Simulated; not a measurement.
Model: Cu(111), 3x3 cell, 3 layers, lowest layer fixed; cell 7.6 x 7.6 Å at 60°; about 4 Å thick over the host's atoms, 9 atoms held. The numbers are results of PBE-D3(BJ) (plane waves to 420 eV, PAW), not measurements. k mesh 4 x 4 x 1. The slab states were run without spin polarisation. No spin-orbit coupling. No Hubbard U. Results hold for this slab, coverage and mesh. Electronic energies at 0 K: ends relaxed, saddle points by climbing-image NEB or a search from the band's top, no zero-point energy. The saddle order is not shown. The ends were relaxed from one prepared geometry each.

Step: Br adatom moves from its lowest site (a threefold hollow) to the site on top of a Cu atom, where symmetry can hold it even if that site is no minimum.

Relaxed start, atoms near the reaction:

```
atom     x (Å)   y (Å)  z (Å)
------  ------  ------  -----
Cu(0)   -0.010   0.010  5.115
Cu(1)    2.524   1.445  3.073
Cu(3)    5.047  -4.364  5.123
Cu(6)    6.307  -2.182  5.118
Cu(7)    1.268  -0.730  3.072
Cu(9)    2.527   0.037  5.152
Cu(10)   5.042   1.456  3.061
Cu(12)   3.787   2.183  5.118
Cu(13)   2.524  -2.905  3.072
Cu(15)   1.234  -2.201  5.151
Cu(16)   3.780  -0.729  3.070
Cu(18)   5.063   0.010  5.112
Cu(19)   3.786  -5.090  3.064
Cu(21)   2.527  -4.384  5.115
Cu(22)   5.034  -2.904  3.073
Cu(24)   3.818  -2.201  5.152
Cu(25)   6.304  -0.729  3.061
Br(a0)   2.531  -1.452  7.174
```

Problem. Is there a barrier, and what are it and the reaction energy?

Solution. No image lies above the higher end: the energy rises all the way to the on-top site (the band was stopped unconverged, at a force of 0.3 eV/Å). Reaction energy +0.36 eV. The on-top site is most likely not a minimum but a high point between hollows, so this is the energy difference between two sites, not a hop between two stable ones.
